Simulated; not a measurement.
SiF₄ (I-43m, No. 217), treated with PBE (plane waves, PAW).

Settings: plane-wave cutoff 520 eV, 10×10×10 k mesh, Fermi–Dirac smearing 0.01 eV, scalar-relativistic PAW data made under PBE.

Response to compression and expansion:

```csv
V (Å³/atom),P (GPa),direct gap at Γ (eV),smallest gap on the k mesh (eV)
18.706,0.14,8.176,7.812
19.096,0.09,8.157,7.817
19.486,0.01,8.138,7.819
19.876,-0.01,8.123,7.825
20.265,-0.08,8.107,7.828
```

The pressures carry numerical scatter of a few hundredths of a GPa, as their uneven steps show, so the slope between neighbouring rows is no measure of the bulk modulus. SiF₄ is a molecular crystal, and PBE without a dispersion correction binds its molecules too weakly.

The fundamental gap (7.82 eV at the equilibrium volume, with added k points) lies elsewhere than Γ–Γ.

Note: the relaxation could not lower the start's symmetry, so the cell can be a saddle point above a distorted one.
